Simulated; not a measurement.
Consider interstitial Al in zinc-blende AlSb, charge state +1. Computed with PBE, PAW (plane waves to 420 eV).

Cell of 64 host sites held at the relaxed PBE lattice; one k-point at (0.250, 0.250, 0.250); Fermi-Dirac width 0.01 eV, spin-restricted; finite-size errors left in. Static, classical nuclei. Spin-orbit coupling is left out. The charge state is imposed; whether it is stable for some Fermi level was not computed. Sites that were not tried may lie lower.

Barriers: single points on a 2×2×2 k-point mesh shifted by half a step at the bands' geometries (they differ from the bands' own by up to 0.23 eV, and are uncertain by about as much).

Relaxed starting cell (atoms counted from 1):

```xyz
65
Lattice="12.4498 0.0000 0.0000 0.0000 12.4498 0.0000 0.0000 0.0000 12.4498" Properties=species:S:1:pos:R:3 pbc="T T T"
Al    -0.0508    -0.0481    -0.0539
Al    -0.0124    -0.0120     6.2398
Al    -0.0120     6.2447    -0.0166
Al     0.0096     6.2441     6.2388
Al     6.2456    -0.0127    -0.0184
Al     6.2425     0.0114     6.2386
Al     6.2420     6.2435     0.0062
Al     6.2349     6.2351     6.2296
Sb     1.5580     1.5585     4.6881
Sb     1.5679     1.5690    10.8652
Sb     1.5583     7.7821     4.6708
Sb     1.5581     7.7865    10.8886
Sb     7.7808     1.5594     4.6706
Sb     7.7872     1.5578    10.8885
Sb     7.7865     7.7866     4.6750
Sb     7.7843     7.7856    10.8897
Al    -0.0624     3.1855     3.1789
Al    -0.0113     3.1360     9.3213
Al    -0.0114     9.3272     3.1299
Al     0.0087     9.3303     9.3244
Al     6.2364     3.1328     3.1275
Al     6.2472     3.1153     9.3184
Al     6.2474     9.3242     3.1092
Al     6.2329     9.3407     9.3347
Sb     1.5593     4.6940     1.5536
Sb     1.5588     4.6763     7.7761
Sb     1.5682    10.8715     1.5636
Sb     1.5584    10.8943     7.7812
Sb     7.7810     4.6759     1.5539
Sb     7.7871     4.6811     7.7814
Sb     7.7874    10.8943     1.5519
Sb     7.7852    10.8951     7.7798
Al     3.1849    -0.0633     3.1786
Al     3.1351    -0.0092     9.3210
Al     3.1326     6.2389     3.1276
Al     3.1148     6.2465     9.3180
Al     9.3257    -0.0098     3.1297
Al     9.3296     0.0083     9.3231
Al     9.3231     6.2462     3.1090
Al     9.3398     6.2347     9.3349
Sb     4.6947     1.5580     1.5522
Sb     4.6760     1.5606     7.7769
Sb     4.6759     7.7833     1.5543
Sb     4.6804     7.7869     7.7807
Sb    10.8695     1.5697     1.5642
Sb    10.8937     1.5586     7.7805
Sb    10.8936     7.7867     1.5526
Sb    10.8946     7.7872     7.7807
Al     3.1842     3.1837    -0.0693
Al     3.1322     3.1330     6.2317
Al     3.1345     9.3270    -0.0157
Al     3.1146     9.3238     6.2401
Al     9.3261     3.1356    -0.0158
Al     9.3231     3.1150     6.2400
Al     9.3295     9.3290     0.0018
Al     9.3399     9.3406     6.2275
Sb     4.6791     4.6807     4.6745
Sb     4.7215     4.7214    10.8353
Sb     4.7220    10.8406     4.7159
Sb     4.6766    10.8944    10.8883
Sb    10.8404     4.7216     4.7157
Sb    10.8932     4.6784    10.8885
Sb    10.8933    10.8947     4.6719
Sb    10.8601    10.8610    10.8549
Al     1.5796     1.5795     1.5748
```
Cell charge +1.

End state 1 differs by these moves (Å; atoms that move under 0.08 Å are left out):

| atom | element | Δx | Δy | Δz |
|---|---|---|---|---|
| 1 | Al | 0.05 | 0.05 | 0.05 |
| 2 | Al | -0.06 | -0.06 | 0.10 |
| 3 | Al | -0.06 | 0.10 | -0.06 |
| 5 | Al | 0.09 | -0.06 | -0.06 |
| 8 | Al | 0.07 | 0.08 | 0.07 |
| 9 | Sb | -0.06 | -0.06 | 0.06 |
| 17 | Al | 0.04 | -0.07 | -0.07 |
| 25 | Sb | -0.06 | 0.06 | -0.06 |
| 33 | Al | -0.07 | 0.04 | -0.07 |
| 41 | Sb | 0.06 | -0.06 | -0.06 |
| 49 | Al | -0.07 | -0.06 | 0.04 |
| 57 | Sb | 0.06 | 0.06 | 0.06 |
| 65 | Al | 1.51 | 1.52 | 1.51 |

Question: Estimate the forward and backward barriers to end state 1 that PBE, PAW returns for this input.

Answer: forward 1.27 eV, backward 0.77 eV; at the saddle point atom 65 has neighbours 3 Al at 2.73; 3 Sb at 2.76 Å. The saddle point's order was not checked, and it lies on a symmetry element of the cell, where a band can be held.
